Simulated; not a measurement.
# NaF: response to strain

Consider NaF in the rock salt structure (space group Fm-3m, No. 225; a = 4.701 Å). Axes: x, y, z lie along the cube axes.

Strains are applied to the cell and any free atomic positions relax; under biaxial strain the out-of-plane vector relaxes too.

Calculations: PBE (plane waves to 420 eV, PAW, no spin-orbit coupling).

Notes on the quantities. energy relative to the base: free energy F; in-plane stress: mean in-plane stress (compression positive).

```csv
case,out-of-plane strain,energy relative to the base,in-plane stress
base,–,0 meV/atom,–
"biaxial strain −3.00 %, plane normal [001], relaxed out of plane",+1.58 %,+8.4 meV/atom,+3.8 GPa
"biaxial strain −2.50 %, plane normal [001], relaxed out of plane",+1.30 %,+5.7 meV/atom,+3.0 GPa
"biaxial strain −1.50 %, plane normal [001], relaxed out of plane",+0.77 %,+2.0 meV/atom,+1.7 GPa
"biaxial strain −0.50 %, plane normal [001], relaxed out of plane",+0.25 %,+0.2 meV/atom,+0.5 GPa
"biaxial strain +0.50 %, plane normal [001], relaxed out of plane",-0.25 %,+0.2 meV/atom,-0.5 GPa
"biaxial strain +1.00 %, plane normal [001], relaxed out of plane",-0.48 %,+0.8 meV/atom,-0.9 GPa
"biaxial strain +2.00 %, plane normal [001], relaxed out of plane",-0.94 %,+3.0 meV/atom,-1.8 GPa
"biaxial strain +2.50 %, plane normal [001], relaxed out of plane",-1.16 %,+4.6 meV/atom,-2.1 GPa
"biaxial strain +3.00 %, plane normal [001], relaxed out of plane",-1.37 %,+6.5 meV/atom,-2.5 GPa
```

Whether these cells are dynamically stable was not tested.

The program is a quantum-chemistry and plane-wave code.
